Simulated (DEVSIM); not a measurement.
System: In0.49Ga0.51P p-i-n diode, at 250 K.

```
layer (left to right)       material  thickness (μm)  Nd (cm⁻³)  Na (cm⁻³)   τn (s)   τp (s)
---------------------  -------------  --------------  ---------  ---------  -------  -------
1                      In0.49Ga0.51P           0.390          -     1.3e18  5.8e-10  5.8e-10
2                      In0.49Ga0.51P            20.0     6.2e12          -  5.8e-10  5.8e-10
3                      In0.49Ga0.51P            4.50     1.2e17          -  5.8e-10  5.8e-10
```

Left contact: ohmic. Right contact: ohmic. Voltage is applied to the left contact. Recombination: SRH at mid-gap, radiative. Mobility is constant in doping. Where it depends on doping, it is μmin + (μ − μmin)/(1 + (N/Nref)^α).

The device is made up for the run: typed textbook-type constants, with dimensions and the other settings drawn at random. Values at 300 K; Nc and Nv go as T^1.5, mobilities as T to minus their exponent, the gap by Varshni's rule with the affinity fixed. The table also holds parameters that only a changed run uses.

```csv
parameter,In0.49Ga0.51P
gap (eV),1.89
affinity (eV),4
permittivity,11.8
Nc (cm⁻³),9e17
Nv (cm⁻³),1.3e19
μn (cm²/Vs),1500
μp (cm²/Vs),80
"μn,min",400
"μp,min",15
"Nref,n",2e16
"Nref,p",1.5e17
αn,0.7
αp,0.8
T exponent of μn,1.66
T exponent of μp,2
B (cm³/s),1e-10
Cn (cm⁶/s),3e-30
Cp (cm⁶/s),3e-30
Varshni α (eV/K),0.0005
Varshni β (K),250
```

DEVSIM, 1D drift-diffusion, Boltzmann statistics, complete ionisation; no tunnelling, impact ionisation, image-force lowering or self-heating.

Base results: dark forward voltage at 1 A/cm² (V) 2.120; potential step across the device at zero bias (V) 1.828.

**Question.** What follows from this one change: doping Na of layer 1 1.3e+18 → 1.3e+17 cm^-3?

**Answer.** dark forward voltage at 1 A/cm² little changed (2.120 V); potential step across the device at zero bias 1.828 → 1.778 V.

**Question.** What follows from this one change: temperature 250 → 400 K?

**Answer.** dark forward voltage at 1 A/cm² 2.120 → 2.319 V; potential step across the device at zero bias 1.828 → 1.670 V.
